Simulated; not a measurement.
For ZnSnO3 (R-3, No. 148, 10 atoms in the cell; start mp-14628), PBEsol (plane waves, PAW) gives:

```
Quantity                Value
-------------------  --------
lattice parameter a   5.307 Å
c axis length        14.027 Å
```

What does PBE-D4 (PAW) give for the same quantities?


- lattice constant a: 5.339 Å (increases by 0.6 %)
- lattice parameter c: 14.105 Å (rises by 0.6 %)

Changes are worked out from the printed values.

Unless a cell is named, each level is at its own relaxed cell (PBEsol 11.41, PBE-D4 11.61 Å³/atom).

Caveats: the relaxation could not lower the start's symmetry, so the cell can be a saddle point above a distorted one (PBEsol, PBE-D4). The program's density-functional and Hartree–Fock values are scalar-relativistic unless marked +SOC, with PAW data made under PBE.

A start named mp-… is a Materials Project structure, which need not be a measured phase.
